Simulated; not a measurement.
Cell and atoms of amorphous Ga24O37Ca:

```
CaGa24O37
1.0
    9.14753    -0.07762    -0.13229
   -0.07762     9.41426     0.25925
   -0.13229     0.25925     9.01191
Ga O Ca
24 37 1
Direct
  0.38967   0.50504   0.19929
  0.03007   0.42782   0.38532
  0.72550   0.48735   0.29624
  0.74887   0.23443   0.53368
  0.54476   0.09200   0.78640
  0.58700   0.13435   0.13657
  0.17355   0.00114   0.87352
  0.38488   0.99988   0.38102
  0.08202   0.46955   0.08025
  0.41863   0.87337   0.04236
  0.40917   0.33818   0.55309
  0.08855   0.76971   0.54112
  0.13236   0.14532   0.51005
  0.61622   0.75316   0.78901
  0.16227   0.76127   0.22530
  0.76260   0.85623   0.40990
  0.86652   0.13155   0.26872
  0.34286   0.30824   0.91118
  0.49808   0.68530   0.43376
  0.97573   0.68967   0.87137
  0.02896   0.30838   0.76327
  0.33607   0.61141   0.79425
  0.81694   0.95203   0.03658
  0.88116   0.98686   0.68991
  0.54671   0.88810   0.43623
  0.40273   0.06577   0.18732
  0.89992   0.43882   0.19258
  0.37884   0.99267   0.84106
  0.35962   0.41732   0.73073
  0.61514   0.93960   0.06745
  0.21478   0.89472   0.05526
  0.09587   0.01054   0.66623
  0.53145   0.23176   0.94392
  0.95234   0.90735   0.89143
  0.77422   0.64699   0.86171
  0.58258   0.46651   0.14512
  0.20269   0.89038   0.40077
  0.19873   0.42525   0.24944
  0.46195   0.71692   0.92310
  0.37159   0.70657   0.23576
  0.45623   0.48012   0.41415
  0.67962   0.21412   0.30383
  0.33359   0.15853   0.49107
  0.05513   0.66636   0.06760
  0.48255   0.67748   0.64601
  0.57391   0.23521   0.63544
  0.99026   0.45291   0.88780
  0.14794   0.69714   0.73857
  0.11402   0.33834   0.57636
  0.89185   0.80489   0.58350
  0.87580   0.92506   0.24208
  0.07601   0.63832   0.39157
  0.29663   0.47954   0.99347
  0.69065   0.67246   0.36128
  0.67956   0.94737   0.76426
  0.80979   0.15234   0.05913
  0.82454   0.41205   0.47227
  0.03634   0.20638   0.33837
  0.86157   0.19894   0.72734
  0.16628   0.20386   0.89290
  0.81504   0.05136   0.49196
  0.74582   0.40484   0.96876
```

Methods: PBE, scalar-relativistic without spin-orbit coupling; r2SCAN, scalar-relativistic without spin-orbit coupling; HSE06, scalar-relativistic without spin-orbit coupling. Neutral PBE cell, which sets geometry, pressure and energy: sampling: a 2×2×2 Γ-centred mesh; Fermi-Dirac width 0.02 eV; no spin polarisation. Exact exchange is cut at the faces of this 9 Å cell, which leaves hybrid gaps a finite-size error.

Preparation: random packing, a CHGNet melt and quench, and a DFT relaxation. O atoms were pushed apart during the dynamics, to hinder bonds among them. The hot cell started wider than the set density and was brought back towards it in steps. It is the lowest in DFT energy of 2 quenches. It is a model cell: composition and starting density were chosen by hand, and all elements were melted together. No dispersion term was used. The quench was far faster than any real one, so the model tends to hold more defects than a real film. A cell of this size samples the disorder only roughly. The volume was held where the preparation left it and the shape relaxed.

Give the pressure, the energy against reference phases and the spacing of the highest filled and lowest empty levels.


| Quantity | Result |
|---|---|
| Pressure on a 2×2×2 Γ-centred mesh | -1.78 GPa |
| Largest force and stress component on that mesh (the relaxation ran on the zone centre alone) | 0.06 eV/Å and 1.9 GPa |
| Energy relative to beta Ga2O3 + rock-salt CaO (lowest mix at this level among the phases computed, not always the ambient ones) | 0.129 eV/atom |
| Level gap on a 2×2×2 Γ-centred mesh (PBE) | 1.43 eV |
| Level gap at the zone centre (PBE) | 1.42 eV |
| Level gap at the zone centre (r2SCAN) | 1.96 eV |
| Level gap at the zone centre (HSE06) | 3.10 eV |
| Distance between the nearest levels spread over more than a fifth of the atoms or a third of the atoms of their main element (six at least) (PBE, zone centre) | 1.93 eV |

At PBE and the zone centre, how localised are the states just below and above the Fermi level (participation number: the atoms over which a state spreads)?

The highest filled state is spread over 5.1 atoms' worth, largest on O31, with weights by element (charge in smoothed Voronoi cells) O 0.95, Ga 0.05, Ca 0.00. The lowest empty state is spread over 56.7 atoms' worth, largest on Ga22, with weights by element (charge in smoothed Voronoi cells) O 0.52, Ga 0.46, Ca 0.01.

At PBE the levels at the filled edge of the gap are localised (band-tail or defect states), and the nearest spread-out levels lie 1.9 eV apart at the zone centre.

Cut-offs for bonds: Ga-Ga 2.68 Å, Ga-O 2.42 Å, Ga-Ca 3.28 Å, O-O 1.58 Å, O-Ca 2.90 Å, Ca-Ca 3.87 Å. Two cations that share two anions don't count as bonded, nor two that share one unless they lie closer than Ga-Ga 2.61 Å, Ga-Ca 3.19 Å, Ca-Ca 3.77 Å.

Added carriers, by PBE, scalar-relativistic without spin-orbit coupling on the zone centre alone. Charged cells keep the cell fixed and stand in a uniform background, with no image correction, at a width of 0.01 eV; where the count is odd the moment is locked at 1 μB, unless the neutral cell bore moments. Each starts from the undistorted neutral geometry alone. PBE's self-interaction favours spread-out carriers, so it can miss traps that a hybrid finds.

What happens at PBE when the cell takes an extra electron and the atoms relax?

Relaxation lowers the charged cell by 0.01 eV. The largest moves are O35 0.02 Å, O26 0.02 Å, O33 0.02 Å, O30 0.02 Å. The level that holds the added charge spreads over 56.7 atoms' worth, most on Ga22 (weight 0.03): a carrier spread over the cell. No bond crosses its cut-off with a change of over 0.15 Å (metal-metal contacts aside). Made neutral again at that geometry, the cell lies +0.01 eV from the neutral start.

What happens at PBE when the cell takes a hole and the atoms relax?

Relaxation lowers the charged cell by 0.24 eV. The largest moves are O26 0.18 Å, O27 0.17 Å, Ga15 0.14 Å, Ga10 0.11 Å. The level that was emptied spreads over 4.3 atoms' worth, most on O31 (weight 0.35): a localised (trapped) carrier, which neighbours of that atom can share. No bond crosses its cut-off with a change of over 0.15 Å (metal-metal contacts aside). Made neutral again at that geometry, the cell lies +0.53 eV from the neutral start (a closed shell was imposed there, with levels 0.37 eV apart, so this is an upper bound).
